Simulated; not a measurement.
O interstitial in zinc-blende BP. All values below come from PBE, PAW (plane waves to 420 eV).

Input file:

Input:
```yaml
crystal:
  lattice:
    - [9.09680816, 0.0, 0.0]
    - [0.0, 0.0, -9.09680816]
    - [0.0, 9.09680816, 0.0]
  atoms:
    - { symbol: B, position: [0.0262245028, -0.0216960737, -0.0260283416] }
    - { symbol: B, position: [-0.0006474394, 0.2562365417, 0.2603517954] }
    - { symbol: B, position: [0.2522081013, 0.0007780349, 0.2504966312] }
    - { symbol: B, position: [0.2526785968, 0.2464504487, -0.0001985662] }
    - { symbol: P, position: [0.1264296948, 0.1251829646, 0.3767966308] }
    - { symbol: P, position: [0.1251962132, 0.3722034348, 0.1255063838] }
    - { symbol: P, position: [0.3779278556, 0.1250276277, 0.126538428] }
    - { symbol: P, position: [0.3753499165, 0.3760880812, 0.3773322366] }
    - { symbol: B, position: [0.0036298763, -0.0005298326, 0.501773265] }
    - { symbol: B, position: [0.0045485272, 0.2465313841, 0.7531354313] }
    - { symbol: B, position: [0.2636816789, -0.0035513955, 0.7411452355] }
    - { symbol: B, position: [0.2522952715, 0.2497172547, 0.5017188127] }
    - { symbol: P, position: [0.1437968441, 0.1182189632, 0.8622152401] }
    - { symbol: P, position: [0.1269190765, 0.3740912063, 0.6272218504] }
    - { symbol: P, position: [0.382446043, 0.1251153022, 0.6225125637] }
    - { symbol: P, position: [0.3774910419, 0.3744101881, 0.8768172867] }
    - { symbol: B, position: [0.0024070245, 0.4993429902, 0.0016238777] }
    - { symbol: B, position: [0.0025942041, 0.7506230813, 0.2503775978] }
    - { symbol: B, position: [0.251296166, 0.499269875, 0.2493900808] }
    - { symbol: B, position: [0.2541719023, 0.7488653198, -0.0008082042] }
    - { symbol: P, position: [0.1272822485, 0.624412162, 0.3749733274] }
    - { symbol: P, position: [0.1317342521, 0.8714683375, 0.1251393593] }
    - { symbol: P, position: [0.3759365877, 0.6269481778, 0.1251177303] }
    - { symbol: P, position: [0.3786600588, 0.8761235099, 0.3750391457] }
    - { symbol: B, position: [0.0030881255, 0.5002605694, 0.5017651616] }
    - { symbol: B, position: [0.0062139984, 0.7414882086, 0.7432234284] }
    - { symbol: B, position: [0.2535683621, 0.498324881, 0.7508856747] }
    - { symbol: B, position: [0.2545601389, 0.7485529497, 0.4982974296] }
    - { symbol: P, position: [0.1287524612, 0.6223670244, 0.8752047533] }
    - { symbol: P, position: [0.1307187852, 0.872472632, 0.6227086566] }
    - { symbol: P, position: [0.3784211689, 0.6247030901, 0.6262195343] }
    - { symbol: P, position: [0.3809504058, 0.8739473381, 0.8747290575] }
    - { symbol: B, position: [0.5033934374, 0.0003109477, 0.0014853861] }
    - { symbol: B, position: [0.4995449029, 0.2523121744, 0.2530346597] }
    - { symbol: B, position: [0.7482522579, 0.0022558172, 0.2577102616] }
    - { symbol: B, position: [0.7366608, 0.265847265, 0.0100054295] }
    - { symbol: P, position: [0.6248344031, 0.1276706307, 0.379854855] }
    - { symbol: P, position: [0.6165672843, 0.3865034678, 0.129999269] }
    - { symbol: P, position: [0.8496304826, 0.1539328792, 0.1526018997] }
    - { symbol: P, position: [0.87543606, 0.379886268, 0.3815400204] }
    - { symbol: B, position: [0.5042225576, 0.0003098108, 0.5006717449] }
    - { symbol: B, position: [0.5040706381, 0.2492463046, 0.7524841682] }
    - { symbol: B, position: [0.7564268199, -0.0006148516, 0.7538656769] }
    - { symbol: B, position: [0.7524267038, 0.2508789825, 0.504395599] }
    - { symbol: P, position: [0.62940325, 0.1264627039, 0.8804612347] }
    - { symbol: P, position: [0.6276805663, 0.3754515928, 0.6283218509] }
    - { symbol: P, position: [0.878933466, 0.1243194172, 0.6275046909] }
    - { symbol: P, position: [0.8767183621, 0.3731826619, 0.8802042174] }
    - { symbol: B, position: [0.4978194228, 0.5050953726, 0.0007188358] }
    - { symbol: B, position: [0.503274369, 0.7515978721, 0.2496734571] }
    - { symbol: B, position: [0.7506431573, 0.503732361, 0.2534377071] }
    - { symbol: B, position: [0.7557018656, 0.7498593867, 0.0002181557] }
    - { symbol: P, position: [0.6268654244, 0.6279524298, 0.3776177683] }
    - { symbol: P, position: [0.630052181, 0.8769952408, 0.1252682513] }
    - { symbol: P, position: [0.8778765124, 0.6249759176, 0.1266874367] }
    - { symbol: P, position: [0.8783227927, 0.876346321, 0.3764954456] }
    - { symbol: B, position: [0.5028148218, 0.500232663, 0.5016952024] }
    - { symbol: B, position: [0.5051600672, 0.7493929962, 0.7506413161] }
    - { symbol: B, position: [0.7542078365, 0.4989960586, 0.7524570143] }
    - { symbol: B, position: [0.7536403604, 0.7511025193, 0.501924928] }
    - { symbol: P, position: [0.6286009535, 0.6251223464, 0.876618701] }
    - { symbol: P, position: [0.6294520491, 0.8765652075, 0.6272650095] }
    - { symbol: P, position: [0.8783648553, 0.6220128725, 0.6237205531] }
    - { symbol: P, position: [0.8835823874, 0.8615298186, 0.8651159398] }
    - { symbol: O, position: [-0.0707637327, 0.0904294113, 0.0155360823] }
  host:
    repeats: [2, 2, 2]
    atoms:
      - { symbol: B, position: [0.0, 0.0, 0.0] }
      - { symbol: B, position: [0.0, 0.5, 0.5] }
      - { symbol: B, position: [0.5, 0.0, 0.5] }
      - { symbol: B, position: [0.5, 0.5, 0.0] }
      - { symbol: P, position: [0.25, 0.25, 0.75] }
      - { symbol: P, position: [0.25, 0.75, 0.25] }
      - { symbol: P, position: [0.75, 0.25, 0.25] }
      - { symbol: P, position: [0.75, 0.75, 0.75] }
basis:
  ecutwfc: 420
  ecutrho_ratio: 4
  xc_grid: 2
kpoints:
  mp_grid: { grid: [2, 2, 2], shift: [0.5, 0.5, 0.5] }
hamiltonian:
  xc: pbe
  dispersion: none
  pseudopotentials: { kind: paw }
scf:
  n_extra_bands: 10
  occupations: { method: fermi_dirac, width: 0.01 }
checkpoint:
  read: qp0m0.run
  write: qp0m0.mesh.run
  write_every: 1000
  write_wavefunctions: false
output:
  forces: true
  eigenvalues: true
  eigenstates:
    kpoints:
      - [0.0, 0.0, 0.0]
    e_range: [-2.2, 2.2]
    localisation: true
```

Output (later SCF tables left out, long numbers rounded):

```
WARN dft: RAYON_NUM_THREADS=4 ignored (pool sized by the plan → 4); use --threads N
Pseudopotentials: kind: paw
Pseudopotential: B, paw, valence charge 3
Pseudopotential: P, paw, valence charge 5
Pseudopotential: O, paw, valence charge 6
Functional definition: PBE
Crystal: 65 atoms, lattice volume = 752.778 Å³
Basis set: ecut = 420 eV, 14771 PW (Γ), exchange–correlation on 128×128×128 points (8 copies of the dense FFT grid, shifted against one another)
Bands: 141, of which v1, the nominal top of the filled ones, is band 131 counted from 1 (130 counted from 0)
Symmetry: 1 space group operations
Space group: P1 (ITA 1), of the structure as read, at distance tolerance 9.1e-5 Å
k-points: 4 of 8 (time reversal used)
Initial density: read from a saved state, or passed on in memory by an earlier SCF of this step, an earlier step, the calling program or the single point that …
Stability of the state it starts from, as read at its close in the unpolarized treatment …
Initial wavefunctions: pseudopotential atomic-orbital guess
Eigensolver: davidson
Functional: x = pbe(κ = 0.804, μ = 0.219515), c = pbe(β = 0.066725)
iter 1 solved again at ethr=1.34e-7 eV; its pass at ethr=3.10e-3 eV (dr2=3.50e-4 eV) is discarded
SCF iter   1: F=—  HF=-29763.193750 eV  |F-HF|=—  |Δ(HF+E_count)|=         —  Δρ=2.96e-6  dr2=7.61e-8  ethr=1.34e-7  ⟨swp⟩=4.5  Hψ=5092  notcnv=0
all-band conjugate gradients solve this SCF's bands
preconditioner: auto → Resta (q_TF=auto, 2.288 Å⁻¹)
SCF iter   2: F=—  HF=-29763.194189 eV  |F-HF|=—  |Δ(HF+E_count)|=   4.39e-4  Δρ=1.92e-6  dr2=3.56e-8  ethr=2.91e-11  ⟨swp⟩=10.2  Hψ=3216  notcnv=0
SCF iter   3: F=-29763.194189 eV  HF=-29763.194189 eV  |F-HF|=1.32e-9  |Δ(HF+E_count)|=   3.03e-8  Δρ=8.44e-7  dr2=6.18e-9  ethr=1.36e-11  ⟨swp⟩=2.0  Hψ=1967  notcnv=0
SCF 1 converged in 3 iterations: F = -29763.194189 eV  dr2 = 6.18e-9
NSCF: frozen V_eff on 1 k-points
SCF converged after 3 iterations
Free energy (F): -29763.194189 eV
Harris-Foulkes:  -29763.194189 eV  (|F-HF|=1.32e-9)
Internal energy: -29763.194189 eV  (E = F + TS)
E sigma→0 (E₀):  -29763.194189 eV
Fermi energy:    9.817041 eV
--- Per-component energies (eV) ---
  E_band       = 702.153398
  E_kinetic    = 4080.831487
  E_local      = -2734.201794  (includes V_loc(G=0)·N_el)
  E_nonlocal   = 1490.487976
  E_hartree    = 771.251443
  E_xc         = -3110.985557
  E_vxc        = -3313.487639  (∫ρ·V_xc dr)
  E_paw        = -20894.320401  (= ΣΔE_a)
  E_vpaw       = -363.983474  (= ΣTr[D̂ρ^β])
  E_aug_tail   = 0.002577  (compensation charges beyond the density's cutoff)
  E_ewald      = -9366.259920
  E_smearing   = -0.000000  (= −TS)
  E_closure    = -0.000000  (closes the sum)
  Σ components = -29763.194189   (vs F -29763.194189, Δ=0.00e0)
  [band-id]    e_kinetic+e_local+e_nonlocal+2·e_hartree+e_vxc+e_vpaw+e_augmentation_tail = 702.152018   (vs E_band 702.153398, Δ=-1.38e-3)
--- Forces (eV/Å), atoms counted from 1 ---
  atom   1  B     -0.01866418     0.00801215    -0.01949695
  atom   2  B      0.00480822    -0.01159633     0.00260896
  atom   3  B      0.00340794    -0.00125249    -0.00324103
  atom   4  B      0.00230112    -0.00246526    -0.00540908
  atom   5  P     -0.00474762     0.00056969     0.00114311
  atom   6  P      0.00632094    -0.00230096    -0.00243478
  atom   7  P     -0.00061590    -0.00428727    -0.00478324
  atom   8  P     -0.00034312    -0.00231244    -0.00474716
  atom   9  B     -0.00189268     0.00017679     0.00416930
  atom  10  B      0.00042082     0.00159020    -0.00240667
  atom  11  B      0.00110639    -0.00227792    -0.00152478
  atom  12  B      0.00202175     0.00098572     0.00017951
  atom  13  P     -0.00600894     0.00748015    -0.00171948
  atom  14  P     -0.00155897    -0.00493151    -0.00076735
  atom  15  P      0.00129561    -0.00084382     0.00205088
  atom  16  P      0.00487777    -0.00265904    -0.00221464
  atom  17  B      0.00260038    -0.00110102    -0.00477336
  atom  18  B     -0.00092921    -0.00189321     0.00047943
  atom  19  B     -0.00169585     0.00071179    -0.00035393
  atom  20  B      0.00347528     0.00237415     0.00032142
  atom  21  P      0.00213239    -0.00169879    -0.00004681
  atom  22  P      0.00161814     0.00448259     0.00269206
  atom  23  P     -0.00284058     0.00223185     0.00228914
  atom  24  P     -0.00571555     0.00288319     0.00579522
  atom  25  B     -0.00272561     0.00103167    -0.00310962
  atom  26  B     -0.00241879     0.00183334    -0.00081151
  atom  27  B     -0.00032270     0.00077459     0.00229970
  atom  28  B     -0.00210232     0.00135504     0.00106212
  atom  29  P      0.00512649    -0.00289771    -0.00104718
  atom  30  P      0.00327935     0.00456513     0.00058323
  atom  31  P     -0.00030773    -0.00132747    -0.00255946
  atom  32  P     -0.00235038    -0.00455851     0.00163141
  atom  33  B     -0.00401492    -0.00008450     0.00359892
  atom  34  B     -0.00213568     0.00050400    -0.00082446
  atom  35  B      0.00397536    -0.00894949     0.00515902
  atom  36  B      0.00371849    -0.00872164     0.00058486
  atom  37  P      0.00444048    -0.00869807    -0.00717617
  atom  38  P      0.00000612    -0.00050639    -0.00262360
  atom  39  P      0.00530304    -0.01401267     0.00700366
  atom  40  P     -0.00275801    -0.00472881     0.00404185
  atom  41  B      0.00538386    -0.00532019     0.00202161
  atom  42  B      0.00104963    -0.00112278     0.00231576
  atom  43  B     -0.00396590    -0.00322417     0.00092178
  atom  44  B     -0.00126275     0.00221306     0.00216261
  atom  45  P     -0.00257383     0.00863064     0.00329719
  atom  46  P      0.00301238     0.00095847    -0.00571560
  atom  47  P      0.00411270     0.00755481     0.00023470
  atom  48  P      0.00415117     0.00723488    -0.00105940
  atom  49  B     -0.00237357    -0.00029130    -0.00266444
  atom  50  B     -0.00130945    -0.00043582     0.00011070
  atom  51  B     -0.00072912     0.00049532    -0.00096818
  atom  52  B     -0.00027055    -0.00130068     0.00077876
  atom  53  P     -0.00138845     0.00084420    -0.00171020
  atom  54  P     -0.00299460    -0.00277354     0.00654194
  atom  55  P     -0.00173351    -0.00252439     0.00041663
  atom  56  P      0.00006777    -0.00496111     0.00151748
  atom  57  B     -0.00053763     0.00210212     0.00227300
  atom  58  B     -0.00069366     0.00322680     0.00174889
  atom  59  B      0.00300147     0.00383304    -0.00007824
  atom  60  B      0.00199146    -0.00133698    -0.00154081
  atom  61  P     -0.00256934     0.00054904     0.00441913
  atom  62  P     -0.00338769     0.00579332     0.00391363
  atom  63  P     -0.00288609     0.00371443    -0.00094393
  atom  64  P      0.00174678     0.01035901    -0.01155549
  atom  65  O      0.00606736     0.01829027     0.01795957
  max |Σ_I F_I| component: 3.48e-5 eV/Å
--- Band table (eV) ---
  k-point 0: bands = [bands 120 to 141 of 141] ["7.4878", "7.5661", "7.6436", "7.7088", "7.7309", "7.7920", "8.0275", "8.1047", "8.1805", "8.2783", "8.7653", "8.8260", "10.8282", "11.0579", "11.0944", "11.4007", "11.4997", "11.6247", "11.9371", "12.2320", "12.2653", "12.2892"]
  k-point 1: bands = [bands 120 to 141 of 141] ["7.5175", "7.5676", "7.6437", "7.7040", "7.7278", "7.7872", "8.0329", "8.1013", "8.1659", "8.3008", "8.7723", "8.8242", "10.8212", "11.0569", "11.0908", "11.3908", "11.5212", "11.6117", "11.9271", "12.2279", "12.2687", "12.2883"]
  k-point 2: bands = [bands 120 to 141 of 141] ["7.5450", "7.6085", "7.6326", "7.7216", "7.7536", "7.8058", "7.9846", "8.0750", "8.1093", "8.2643", "8.7637", "8.8419", "10.8587", "11.0517", "11.0601", "11.3901", "11.5020", "11.6089", "11.9535", "12.1997", "12.2627", "12.2826"]
  k-point 3: bands = [bands 120 to 141 of 141] ["7.5005", "7.5216", "7.6442", "7.6524", "7.8077", "8.0126", "8.0284", "8.1438", "8.2358", "8.3953", "8.8430", "8.9164", "10.7176", "10.9743", "11.0065", "11.2478", "11.4257", "11.4488", "11.9617", "12.2323", "12.2405", "12.3048"]
```
